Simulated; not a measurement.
Cell and atoms of hydrogenated amorphous silicon (Si₁₃₆H₁₀):

```xyz
146
Lattice="14.1473 0.2382 -0.2804 0.2382 13.8238 -0.0415 -0.2804 -0.0415 14.2375" Properties=species:S:1:pos:R:3 pbc="T T T"
Si     9.0328     7.0823    -0.1727
Si     1.2322     1.2897    11.5209
Si     1.1227     7.9475     7.5929
Si     2.5110     4.3419     4.8599
Si     2.4841     7.9353     0.7383
Si     4.8285     4.7968     0.3216
Si     4.1257     6.3933     3.1144
Si     2.7576     4.5030     2.4526
Si    10.9718     8.8766     2.1347
Si     0.7826    10.2088     8.0583
Si     9.2519     5.9878     4.6105
Si     9.3188    12.7369    12.4032
Si     4.5914     7.1856    -0.0446
Si    13.3441     1.7003     8.7285
Si     9.4242     9.0848    12.9801
Si    11.6317    10.9901     9.6542
Si     4.0062    12.0876     9.0782
Si     2.5238     5.8264     9.4582
Si     4.0124     8.0165     6.0881
Si     3.9963    12.0587     5.4350
Si     9.6305     0.8579    10.2109
Si     0.5465    10.8225     2.0406
Si    10.9992     5.1350    10.9438
Si     5.2977     9.4060     2.8002
Si     7.8440     4.2872     5.5912
Si     8.9453     1.3041    12.3889
Si     6.5145     9.2580     9.0575
Si     8.2551     2.0461     4.9685
Si     7.4617     7.6539    11.8992
Si     1.3367     5.8798     1.0158
Si    12.8578     9.8746    13.3111
Si     7.5781    11.8548    11.1912
Si     9.5947    11.2016    -0.1457
Si    12.2274     4.3067     5.6866
Si    13.4392     6.2554     4.3090
Si     3.5117     7.4617    12.0417
Si     2.1830    12.8634    11.5777
Si    13.6919     6.6376     8.2262
Si     6.0085    11.5007     1.9988
Si     4.1234     9.7758    12.1001
Si     2.1034     2.0040    13.6043
Si     1.3858     6.6271    11.3926
Si     0.0017     2.3905     3.3615
Si     8.2015     9.5946    10.6952
Si     4.8271     2.8546     2.0152
Si     2.0076    10.9826     6.1018
Si     4.0518    12.5403     1.0930
Si     0.9705     1.3603     5.3362
Si     1.2568     9.8322     0.0407
Si     5.3712     6.1971    11.0607
Si     5.9165     4.2262     4.1606
Si     4.9610     2.8250     9.1712
Si     3.0270     3.9929    12.8386
Si    12.2088     3.3820     0.0014
Si    11.8315     0.8991     5.1390
Si    10.6361     0.6029     7.1502
Si     7.2668     5.4897     0.5209
Si    11.1656    12.8772    10.9897
Si     6.7299     4.6978    12.4674
Si     1.6685    11.9867     9.3705
Si    11.5224     6.8770     0.9953
Si     6.3180     5.9407     2.5978
Si     6.0404     0.7224    13.9197
Si    13.0710     1.8696    11.2120
Si     3.1561    13.1485     3.2726
Si     4.3525     5.7634     5.4407
Si    13.2776     2.3337     6.4242
Si    11.5686     4.1416     8.8901
Si     0.6520    12.9044     5.8316
Si    12.6464    13.8664    12.6290
Si     1.7809     2.2913     1.7395
Si     4.1441     0.9766     0.4674
Si     4.2615     1.2663     3.7484
Si    10.9367    10.7683     5.8796
Si     3.9092     4.3598    10.6205
Si     6.7629     2.2940    12.3675
Si     8.0334     7.6458     5.9957
Si     4.5097    13.2051    11.1498
Si    13.6641     7.9518    10.2183
Si    11.5992     5.9695     7.3344
Si    11.6953    10.8492     0.9189
Si     7.3353    12.3302     3.8390
Si     5.9489    12.2927    12.8518
Si     7.7594    13.6794     9.7052
Si    10.2753     1.9313     3.7062
Si     6.6054     0.8447     3.7562
Si    13.6649     6.8865     2.0218
Si     4.7682    13.3803     7.2714
Si     5.9154     8.7934    13.3831
Si     8.9020     5.6871    12.1007
Si     1.4625     2.1834     9.2263
Si     6.5279     5.8872     6.7953
Si     6.0594     8.6953     4.9444
Si     0.9793     4.4748     8.3925
Si    13.7948     9.1292     2.8968
Si    12.8054     4.0779    12.1886
Si    10.8954     4.6422     1.5439
Si     3.4430     1.6655     7.8323
Si    14.0494    13.3252     7.8466
Si    12.6924    11.3880     7.5745
Si     3.1362     8.5467     2.8688
Si     9.3502     9.4366     7.1459
Si    11.3137     6.9677     5.2049
Si     2.1215     8.9544     4.9200
Si     7.4300    10.4325     0.4875
Si    13.5765    12.9796     0.7149
Si    10.1629     9.1217     9.4823
Si    13.3200    10.1661    10.9919
Si     8.6756     3.6810     1.1497
Si     4.3213     9.8329     9.7027
Si     2.6452    11.2755    13.3955
Si    10.2184     0.6108     1.7235
Si     9.6733    12.3247     4.4753
Si     3.1286     2.2097     5.5809
Si     0.6561     0.1294     2.5328
Si    11.8209     9.1399     4.3945
Si     6.1592    10.9887     5.4203
Si     5.8463     6.9692     8.8262
Si     7.8536     7.4278     3.4560
Si     8.8766    13.8831     6.1167
Si     7.0514     1.8916     1.6690
Si     8.6395     9.2475     2.2181
Si    10.0352     2.4274     8.5008
Si     3.5526     7.8109     8.4546
Si     0.8049     5.0025    12.9854
Si    14.1344     8.2965     5.2203
Si    11.3521    12.4967     2.6483
Si    11.9049     3.6014     3.4220
Si     0.4796     4.3845     6.0223
Si    10.7790     1.3429    13.8660
Si     5.7554     1.1733    10.5843
Si     7.3653    10.7479     7.4411
Si     7.1593    13.0970     7.5513
Si    11.5027     7.9520    13.1068
Si    11.4560     7.4115    10.7937
Si    13.3290    13.2190     3.7225
H     11.3033    13.3110     8.0146
H      8.6586    10.2816     3.3271
H      8.7597     0.2438     1.5021
H      0.3891    10.8055    11.2260
H     13.4238     2.9499     0.7937
H      1.7375    11.1434     2.9307
H      6.0785     3.5283     8.4346
H      8.7737     3.1335    14.0135
H      8.6615     2.8917     8.0741
H      5.8260     8.4652     1.7455
```

These are PBE, scalar-relativistic without spin-orbit coupling (plane waves to 420 eV, PAW) values and carry that method's errors.

The cell was melted and quenched by ab initio molecular dynamics and then relaxed. The hot cell started wider than the set density and was brought back towards it in steps. It is a model cell: composition and starting density were chosen by hand, and all elements were melted together. No dispersion term was used. Its density started from a set value of 2.33 and ended at 2.29 g/cm³. Cooling (nominally 860 K/ps over its main leg) ran many orders faster than in experiment, which tends to leave more defects and strain. Values belong to this one cell and scatter from quench to quench. Volume and shape were free in the relaxation. On a 2×2×2 Γ-centred mesh force components of up to 0.20 eV/Å stay, since the relaxation ran on the zone centre alone.

Bonds are counted up to Si-Si 2.72 Å, Si-H 1.74 Å, H-H 0.90 Å.

Question: Give the coordination numbers, mean bond lengths and angles.

Answer: 
```yaml
Mean coordination of Si: 4.10 (4 with 3, 115 with 4, 16 with 5, 1 with 6)
Mean coordination of H: 1.00 (10 with 1)
Mean Si-Si bond: 2.408 Å (spread 0.071 Å, 274 counted)
Mean Si-H bond: 1.512 Å (spread 0.007 Å, 10 counted)
Bond angle at Si: mean 107.3°, spread 18.4°
```
